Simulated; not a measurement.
Start from BeSe in the zinc blende structure (space group F-43m, No. 216; a = 5.162 Å). Axes: x, y, z lie along the cube axes.

All numbers come from r2SCAN (plane waves to 500 eV, PAW, without spin-orbit coupling).

Perturbation: uniaxial strain ε_zz = −0.55 %, all other strain components held at zero; the atoms relax in the strained cell.

**Question.** Predict the stress tensor and what it implies for the stiffness.

**Answer.** Stress of the strained cell less that of the base (GPa, compression positive):
```
   0.29    0.00    0.00
   0.00    0.29    0.00
   0.00    0.00    0.75
```

Then −Δσ_ii/ε with ε = -0.0055 gives relaxed-ion elastic constants: C33 ≈ 136 GPa, C13 ≈ 53 GPa and C23 ≈ 53 GPa.

No phonon test of stability was made.

The program is a quantum-chemistry and plane-wave code.
